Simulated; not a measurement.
**The (115) surface of silicon (in the relaxation like top atoms buckled by 0.6 Å), 2 pairs of surface atoms bonded, NH2 on every dangling bond (bottom of the slab: built like the top, H on every dangling bond, free)**

The numbers are results of PBE (plane waves to 420 eV, PAW), not measurements.

Set-up: 72 atoms, 16.2 Å thick at the start with caps and adatoms; mesh 4x3x1; 0.025 eV smearing; dipole correction on; 8 atoms held, the rest relaxed; no symmetry held; no spin, no spin-orbit, no U. It is one candidate, not shown to be the stable structure of the face.

gap of the slab on its k-mesh: 1.17 eV
highest filled level below the top vacuum level: 3.82 eV
energy released by relaxation: 3.34 eV
cost: roughly 90 core-minutes
